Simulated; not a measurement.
Step 2 of the relaxation of Sc vacancy + Al vacancy in AlSc (Pm-3m), charge 0: positions (Å) and forces (eV/Å). Calculation: PBE, PAW (plane waves to 420 eV). 4×4×4 shifted k-points, no spin polarisation. The relaxation began from host sites. No random moves were made, so the site's symmetry is held.

```
52
Lattice="10.1382 0.0000 0.0000 0.0000 10.1382 0.0000 0.0000 0.0000 10.1382" Properties=species:S:1:pos:R:3:forces:R:3 pbc="T T T"
Sc     1.7015     1.7015     5.0017   -0.0787   -0.0787    0.5857
Al     0.0674     0.0674     3.3336   -0.0480   -0.0480    0.0991
Sc     1.5925     1.5925     8.5884    0.0789    0.0789   -0.1269
Al     0.0050     0.0050     6.7818    0.0597    0.0597   -0.3991
Sc     1.7015     5.0017     1.7015   -0.0787    0.5857   -0.0787
Al     0.0674     3.3336     0.0674   -0.0480    0.0991   -0.0480
Sc     1.6861     5.0260     5.0260    0.0385    0.0936    0.0936
Al     0.0735     3.3025     3.3025   -0.1446   -0.0906   -0.0906
Sc     1.7041     5.0311     8.4707   -0.0785    0.0344    0.0082
Al     0.0005     3.3650     6.7652    0.1008   -0.1323    0.1268
Sc     1.5925     8.5884     1.5925    0.0789   -0.1269    0.0789
Al     0.0050     6.7818     0.0050    0.0597   -0.3991    0.0597
Sc     1.7041     8.4707     5.0311   -0.0785    0.0082    0.0344
Al     0.0005     6.7652     3.3650    0.1008    0.1268   -0.1323
Sc     1.6021     8.5523     8.5523    0.3586   -0.1837   -0.1837
Al     0.0212     6.7697     6.7697    0.1093    0.0644    0.0644
Sc     5.0017     1.7015     1.7015    0.5857   -0.0787   -0.0787
Al     3.3336     0.0674     0.0674    0.0991   -0.0480   -0.0480
Sc     5.0260     1.6861     5.0260    0.0936    0.0385    0.0936
Al     3.3025     0.0735     3.3025   -0.0906   -0.1446   -0.0906
Sc     5.0311     1.7041     8.4707    0.0344   -0.0785    0.0082
Al     3.3650     0.0005     6.7652   -0.1323    0.1008    0.1268
Sc     5.0260     5.0260     1.6861    0.0936    0.0936    0.0385
Al     3.3025     3.3025     0.0735   -0.0906   -0.0906   -0.1446
Sc     5.0717     5.0717     5.0717   -0.0608   -0.0608   -0.0608
Al     3.2997     3.2997     3.2997    0.0297    0.0297    0.0297
Sc     5.0721     5.0721     8.4531   -0.0791   -0.0791    0.0158
Al     3.3567     3.3567     6.7770   -0.1290   -0.1290    0.0166
Sc     5.0311     8.4707     1.7041    0.0344    0.0082   -0.0785
Al     3.3650     6.7652     0.0005   -0.1323    0.1268    0.1008
Sc     5.0721     8.4531     5.0721   -0.0791    0.0158   -0.0791
Al     3.3567     6.7770     3.3567   -0.1290    0.0166   -0.1290
Sc     5.0844     8.4252     8.4252   -0.0854    0.1767    0.1767
Al     3.3371     6.7758     6.7758   -0.1758    0.0352    0.0352
Sc     8.5884     1.5925     1.5925   -0.1269    0.0789    0.0789
Al     6.7818     0.0050     0.0050   -0.3991    0.0597    0.0597
Sc     8.4707     1.7041     5.0311    0.0082   -0.0785    0.0344
Al     6.7652     0.0005     3.3650    0.1268    0.1008   -0.1323
Sc     8.5523     1.6021     8.5523   -0.1837    0.3586   -0.1837
Al     6.7697     0.0212     6.7697    0.0644    0.1093    0.0644
Sc     8.4707     5.0311     1.7041    0.0082    0.0344   -0.0785
Al     6.7652     3.3650     0.0005    0.1268   -0.1323    0.1008
Sc     8.4531     5.0721     5.0721    0.0158   -0.0791   -0.0791
Al     6.7770     3.3567     3.3567    0.0166   -0.1290   -0.1290
Sc     8.4252     5.0844     8.4252    0.1767   -0.0854    0.1767
Al     6.7758     3.3371     6.7758    0.0352   -0.1758    0.0352
Sc     8.5523     8.5523     1.6021   -0.1837   -0.1837    0.3586
Al     6.7697     6.7697     0.0212    0.0644    0.0644    0.1093
Sc     8.4252     8.4252     5.0844    0.1767    0.1767   -0.0854
Al     6.7758     6.7758     3.3371    0.0352    0.0352   -0.1758
Sc     8.5594     8.5594     8.5594   -0.2305   -0.2305   -0.2305
Al     6.7831     6.7831     6.7831    0.0524    0.0524    0.0524
```

The cell's energy here lies 0.25 eV above the relaxed end, reached after 5 steps.
